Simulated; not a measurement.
Take BAs in the zinc blende structure (space group F-43m, No. 216; a = 4.809 Å) as the base.

Computed with Kohn–Sham DFT with the PBE functional, run with PAW and 420 eV plane waves, scalar-relativistic without spin-orbit coupling.

For the base:

```
Quantity                        Value
----------------------------  -------
Gap between the host's bands  1.21 eV
```

Modification: 0.139 electrons added to each cell, a density of 5.0×10^21 cm⁻³, with a uniform compensating background at fixed cell and a 300 K Fermi–Dirac width.

Task: What happens to the Fermi level from band edge and gap between the host's bands?

Result: The Fermi level relative to the doped band's edge (positive inside the band; to 0.05 eV) comes out as +0.65 eV; the gap between the host's bands falls by 0.05 eV, from 1.21 eV to 1.15 eV.

Charged cell with a jellium background: band edges are those of the host's band count, and energies are not comparable with the neutral cell. Each relaxation kept the symmetry of its starting cell; stability was not tested.
